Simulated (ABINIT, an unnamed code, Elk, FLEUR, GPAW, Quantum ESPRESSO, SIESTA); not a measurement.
Code comparison for CsI (P1, 2 atoms in the cell)

Self-consistent single point.

```yaml
crystal:
  lattice:
    - [4.66521, 0.00000, 0.00000]
    - [0.00000, 4.66521, 0.00000]
    - [0.00000, 0.00000, 4.66521]
  atoms:
    - { symbol: Cs, position: [0.99783, 0.99633, 0.99970] }
    - { symbol: I, position: [0.50217, 0.50367, 0.50030] }
```

Shared settings, as the unnamed code writes them: kpoints.mp_grid.grid = 2 2 2; scf.occupations.method = fermi_dirac; scf.occupations.width = 0.05 eV. Potentials and cutoffs stand in the table.

```
code                                                                                                                                model  pressure (GPa)  largest force (eV/Å)  gap on the mesh (eV)           cutoff
----------------  -----------------------------------------------------------------------------------------------------------------------  --------------  --------------------  --------------------  ---------------
Elk                                        PBE, all-electron FP-LAPW, Elk's shipped species files, APW+lo basis with extra local orbitals               –                     –                 3.633       rgkmax 7.5
GPAW                                                                                         PBE, GPAW PAW datasets PBE (gpaw-data 1.0.1)            0.76                 0.011                 3.633           600 eV
unnamed                                                                                                            PBE, default PAW files            0.72                 0.011                 3.630          default
Quantum ESPRESSO                                                          PBE, PseudoDojo standard norm-conserving (PBE) pseudopotentials            0.71                 0.011                 3.622            70 Ry
FLEUR                                                                        PBE, all-electron FLAPW (FLEUR), scalar-relativistic valence               –                 0.011                 3.654  Kmax 3.8 1/bohr
ABINIT                                                                                                        PBE, PAW (JTH v2.0 PBE PAW)            0.66                 0.009                 3.616            21 Ha
SIESTA            GGA PBE, numerical atomic orbitals TZP, PseudoDojo PBE standard norm-conserving potentials (rewritten from UPF to PSML)            0.66                 0.028                 3.426      grid 400 Ry
```

A dash marks a value that a program does not give, or that is left out as unsure.

Gaps are read on the mesh.

On the unnamed code's run: spin-orbit coupling is off.

The spread over the programs that give each value: pressure within 0.10 GPa; largest force within 0.019 eV/Å; gap on the mesh within 0.228 eV.

SIESTA uses small atom-centred bases, whose incompleteness enters pressures, forces and empty levels differently from a plane-wave cutoff. Elk and FLEUR treat all electrons, but the usual bases taken here (sphere radii, linearisation, local orbitals, empty states) were not tested for convergence, so the values are no reference for the others. The unnamed code's pressure is given at a fixed set of plane waves, as the other plane-wave codes print theirs. In the gap, SIESTA (by 0.200) lies more than 0.12 eV from the median of the plane-wave programs.

On the base mesh (5 5 5) the same programs gave: the unnamed code pressure 0.01 GPa, gap on the mesh 3.728 eV; Quantum ESPRESSO pressure 0.00 GPa, gap on the mesh 3.721 eV; ABINIT pressure -0.07 GPa, gap on the mesh 3.717 eV; GPAW pressure 0.04 GPa, gap on the mesh 3.733 eV; Elk gap on the mesh 3.732 eV; FLEUR gap on the mesh 3.753 eV; SIESTA pressure 0.09 GPa, gap on the mesh 3.525 eV.

The values differ from the base mesh's, so the mesh still matters here: the table compares the programs at equal settings.

The starting cell comes from a database of computed structures (which also holds hypothetical and non-ambient phases and stackings), without a prior relaxation at this level. Its atoms were displaced at random from the sites of space group no. 221.

Left out of this page: CP2K (on another mesh).

Keys are those of the unnamed code.
